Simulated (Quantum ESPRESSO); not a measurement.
## Refining one setting for MgScSe3 (C2/m, 10 atoms in the cell)

```
MgScSe3
1.0
    3.52991    -6.34908     0.00000
    3.52991     6.34908     0.00000
   -3.30728     0.00000     5.93255
Mg Sc Se
2 2 6
Direct
  0.66475   0.33525   0.00000
  0.33525   0.66475   0.00000
  0.19698   0.19698   0.32105
  0.80302   0.80302   0.67895
  0.79652   0.13270   0.22579
  0.20348   0.86730   0.77421
  0.86730   0.20348   0.77421
  0.13270   0.79652   0.22579
  0.47231   0.47231   0.74281
  0.52769   0.52769   0.25719
```

Method: LDA (PZ), GBRV 1.5 ultrasoft (LDA) pseudopotentials (plane waves; Quantum ESPRESSO).

The starting cell comes from a database of computed structures (which also holds hypothetical and non-ambient phases and stackings), without a prior relaxation at this level. In the base run, with a pressure of about -4 GPa the cell is away from its equilibrium volume at this level.

Held fixed: ecutwfc = 50 Ry; ecutrho = 400 Ry; occupations = smearing; smearing = gauss; degauss = 0.0036749 Ry; potentials = {Mg: mg_lda_v1.4.uspp.F.UPF, Sc: sc_lda_v1.uspp.F.UPF, Se: se_lda_v1.uspp.F.UPF}; conv_thr = 1e-09 Ry; mixing_beta = 0.4.

ΔF is the free energy per atom less that of the last row (automatic 7 7 6 0 0 0).

| K_POINTS | ΔF (meV/atom) | pressure (GPa) | largest force (eV/Å) | k-points | plane waves |
|---|---|---|---|---|---|
| automatic 1 1 1 0 0 0 | 91.6 | -3.31 | 0.889 | 1 | 10733 |
| automatic 2 2 2 0 0 0 | -32.2 | -3.95 | 0.234 | 6 | 10733 |
| automatic 3 3 2 0 0 0 | -35.2 | -3.97 | 0.236 | 8 | 10738 |
| automatic 3 3 3 0 0 0 | 14.4 | -3.58 | 0.234 | 10 | 10738 |
| automatic 4 4 3 0 0 0 | 14.0 | -3.59 | 0.230 | 17 | 10747 |
| automatic 4 4 4 0 0 0 | 12.2 | -3.62 | 0.210 | 24 | 10747 |
| automatic 5 5 5 0 0 0 | 4.4 | -3.67 | 0.202 | 39 | 10740 |
| automatic 6 6 6 0 0 0 | 0.00 | -3.70 | 0.217 | 68 | 10748 |
| automatic 7 7 6 0 0 0 | 0.00 | -3.69 | 0.217 | 88 | 10746 |

Pressure within 0.05 GPa of the last row: from K_POINTS = automatic 5 5 5 0 0 0 on; the one before it is off by 0.078 GPa. The densest mesh gives -3.69 GPa at this level of theory and with the other settings as held. The last two meshes both have 6 points along the third axis, the direction to which ΔF and the pressure are most sensitive, so their agreement does not show convergence along it.
